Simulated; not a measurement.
**SrTe, response to strain**

Consider SrTe in the rock salt structure (space group Fm-3m, No. 225).

```yaml
crystal:
  lattice:
    - [0.00000, 3.35951, 3.35951]
    - [3.35951, 0.00000, 3.35951]
    - [3.35951, 3.35951, 0.00000]
  atoms:
    - { symbol: Sr, position: [0.00000, 0.00000, 0.00000] }
    - { symbol: Te, position: [0.50000, 0.50000, 0.50000] }
```

Cartesian axes are those of the cell as printed.

Strains are applied to the cell and any free atomic positions relax.

All numbers come from an electronic-structure code, PBE, PAW, cutoff 420 eV, scalar-relativistic without spin-orbit coupling.

Candidates:
(a) uniaxial strain ε_zz = +0.50 %
(b) uniaxial strain ε_zz = +1.00 %
(c) uniaxial strain ε_zz = +3.00 %
(d) uniaxial strain ε_zz = +1.50 %
(e) uniaxial strain ε_zz = −3.00 %

Notes on the quantities. energy relative to the base: free energy F.

### Question
Order them by energy relative to the base, highest first.

### Answer
(e) uniaxial strain ε_zz = −3.00 % (+9.0 meV/atom), (c) uniaxial strain ε_zz = +3.00 % (+7.1 meV/atom), (d) uniaxial strain ε_zz = +1.50 % (+1.9 meV/atom), (b) uniaxial strain ε_zz = +1.00 % (+0.9 meV/atom), (a) uniaxial strain ε_zz = +0.50 % (+0.2 meV/atom)

Stability against distortions was not tested.
